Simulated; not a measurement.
# BeSe: Be → Zr

Start from BeSe in the zinc blende structure (space group F-43m, No. 216; a = 5.178 Å).

Modification: every Be is replaced by Zr; the structure is relaxed again.

Calculations: PBE (PAW; 420 eV plane waves; scalar-relativistic without spin-orbit coupling), earlier PAW set. Γ-centred 13×13×13 mesh, Fermi–Dirac width 0.05 eV, for the changed cell.

```json
{
  "volume_per_atom": "27.54 Å³ (base 17.35 Å³)",
  "density": "5.13 g/cm³ (base 4.21 g/cm³)",
  "lattice_parameter_a": "6.040 Å (base 5.178 Å)",
  "shortest_interatomic_distance": "2.615 Å (base 2.242 Å)",
  "band_gap": "zero (base 2.67 eV)"
}
```

Whether these cells are dynamically stable was not tested. As relaxed here, ZrSe is a hypothetical phase, not in the database extracts checked. All final runs are without spin polarisation. ZrSe has a high density of states at the Fermi level and may be magnetic at this level.
